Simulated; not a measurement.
Base system: PbTe in the rock salt structure (space group Fm-3m, No. 225; a = 6.534 Å). Axes: x, y, z lie along the cube axes.

Calculations: r2SCAN, PAW, 500 eV (no spin-orbit coupling).

Strains are applied to the cell and any free atomic positions relax; under biaxial strain the out-of-plane vector relaxes too.

One change was made to it. Results:

```csv
quantity,base,after
smallest direct gap,1.09 eV,1.08 eV
hole mass,"0.57 mₑ along k, 0.088 mₑ across (at L)","0.54 mₑ along k, 0.085 mₑ across (at L)"
band gap,1.09 eV,1.02 eV
shortest interatomic distance,3.267 Å,3.263 Å
```

Problem. Which change produced these results?
A. biaxial strain −0.42 %, plane normal [111], relaxed out of plane
B. biaxial strain −0.83 %, plane normal [111], relaxed out of plane
C. biaxial strain −1.25 %, plane normal [111], relaxed out of plane

Solution. A, biaxial strain −0.42 %, plane normal [111], relaxed out of plane. For comparison, the band gap in the other runs: biaxial strain −1.25 %, plane normal [111], relaxed out of plane gives 0.88 eV; biaxial strain −0.83 %, plane normal [111], relaxed out of plane gives 0.96 eV.

Spin-orbit coupling, missing from the scalar runs, can matter with Pb and Te. Masses are band curvatures over ±0.01 Å⁻¹ around the edge. Along k means along the line from Γ to the band edge. Whether these cells are dynamically stable was not tested.
